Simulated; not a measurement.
**Effect of pressure 30 GPa on SiO2**

Start from SiO2 (space group P3_221, No. 154; a = 4.8658 Å, c = 5.3652 Å).

Perturbation: a hydrostatic pressure of 30 GPa.

Level of theory: DFT with LDA, PAW potentials and a 420 eV plane-wave cutoff, without spin-orbit coupling. k-mesh 8×8×6 (Γ-centred); smearing 0.05 eV (Fermi–Dirac).

The density rises by 1.14 g/cm³, from 2.72 g/cm³ to 3.86 g/cm³ and the c/a ratio grows by 0.093, from 1.103 to 1.196. The band gap grows by 1.10 eV, from 5.83 eV to 6.93 eV and the gap stays indirect, now M → Γ (base: K → Γ). The smallest direct gap grows by 1.03 eV (6.12 eV → 7.15 eV) and the width of the top valence band grows by 0.17 eV, from 0.58 eV to 0.75 eV. The electron mass goes from 0.50 mₑ (at Γ) to 0.44 mₑ along c, 0.47 mₑ across (at Γ).

Final structure:

```yaml
crystal:
  lattice:
    - [4.21644, 0.00000, 0.00000]
    - [-2.10822, 3.65154, 0.00000]
    - [0.00000, 0.00000, 5.04096]
  atoms:
    - { symbol: Si, position: [0.00000, 0.42260, 0.33333] }
    - { symbol: Si, position: [0.57740, 0.57740, 0.00000] }
    - { symbol: Si, position: [0.42260, 0.00000, 0.66667] }
    - { symbol: O, position: [0.32926, 0.36229, 0.25126] }
    - { symbol: O, position: [0.63771, 0.96697, 0.91792] }
    - { symbol: O, position: [0.67074, 0.03303, 0.41541] }
    - { symbol: O, position: [0.96697, 0.63771, 0.08208] }
    - { symbol: O, position: [0.36229, 0.32926, 0.74874] }
    - { symbol: O, position: [0.03303, 0.67074, 0.58459] }
```

Cost of the whole job for the changed cell (relaxation, final SCF and bands): roughly 90 core-seconds.

Load acts through the strain it causes; cell and atoms are relaxed under it. Masses are band curvatures over ±0.01 Å⁻¹ around the edge. Stability against distortions was not tested. Competing high-pressure phases were not computed.
